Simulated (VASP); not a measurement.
**InP: stress against strain**

InP (zinc blende, F-43m, 25.380 Å³/atom and stress up to 0.02 GPa in the relaxed cell, cube axes along x, y and z) under an equal strain ε along x and y, with z held. PBEsol in VASP (plane waves, PAW), 480 eV, 10×10×10 Γ-centred mesh, Gaussian smearing 0.05 eV; ions are relaxed, or left where forces stay under 0.02 eV/Å, within the symmetry of each cell. Stress is positive for a compressed cell.

Here s stands for strain and y for stress xx.

```
strain (%)  stress xx (GPa)
----------  ---------------
-3.00                     ?
-1.50                  2.39
-1.00                  1.57
-0.50                  0.78
0.00                   0.02
0.50                  -0.70
1.00                  -1.39
1.50                  -2.04
```

Task: Fit y against s with a straight line, and predict the withheld value at s = -3.00.

Result: Means: s 0, y 0.090. About the means, the sum of products is -10.345 and the sum of squares of s is 7.0000; the slope is their ratio. Least squares gives y = 0.090 - 1.4779·s. Residuals (row less fit): 0.083, 0.002, -0.049, -0.070, -0.051, -0.002, 0.087; standard error 0.070 (degrees of freedom: 5). The slope gives the elastic constants C11 + C12 = 148 ± 3 GPa (± standard error of the fit, which holds the terms cut off). At the withheld row, y = 0.090 - 1.4779 × (-3.0) = 4.524 GPa. The calculation gives 5.10 GPa, 0.576 GPa above the prediction (8.1 % of the range of y in the table). The row lies outside the fitted rows, so this is an extrapolation. From the scatter of the fitted rows alone, a prediction at this place has a standard error of 0.109 GPa, so the miss is 5.3 times that.

A polynomial of degree 2 through the 12 other runs of the series gives 5.08 there, so most of the miss is curvature that the fit leaves out. Rows are the converged runs of the series near zero and its far end, less any whose ions stayed unrelaxed beside relaxed ones; series whose fitted rows scatter by over a few per cent of the range, as at a crossing or softening among them, aren't shown in this form. Most that stay on the fit to the last digits aren't either.
